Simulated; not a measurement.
ZrC, response to strain

Start from ZrC in the rock salt structure (space group Fm-3m, No. 225; relaxed with 0.1 eV smearing).

```
ZrC
1.0
    0.00000     2.33454     2.33454
    2.33454     0.00000     2.33454
    2.33454     2.33454     0.00000
Zr C
1 1
Cartesian
  0.00000   0.00000   0.00000
  2.33454   2.33454   2.33454
```

Cartesian axes are those of the cell as printed.

Strains are applied to the cell and any free atomic positions relax; under biaxial strain the out-of-plane vector relaxes too.

Computed with PBEsol (PAW; 420 eV plane waves; no spin-orbit coupling).

Candidates:
(a) biaxial strain +1.50 %, plane normal [001], relaxed out of plane
(b) biaxial strain −1.50 %, plane normal [001], relaxed out of plane
(c) biaxial strain −2.00 %, plane normal [001], relaxed out of plane

Notes on the quantities. in-plane stress: mean in-plane stress (compression positive).

Problem. Order them by in-plane stress, lowest first.

Solution. (a) biaxial strain +1.50 %, plane normal [001], relaxed out of plane (-7.7 GPa), (b) biaxial strain −1.50 %, plane normal [001], relaxed out of plane (+9.1 GPa), (c) biaxial strain −2.00 %, plane normal [001], relaxed out of plane (+12.5 GPa)

Stability against distortions was not tested. All final runs are without spin polarisation.
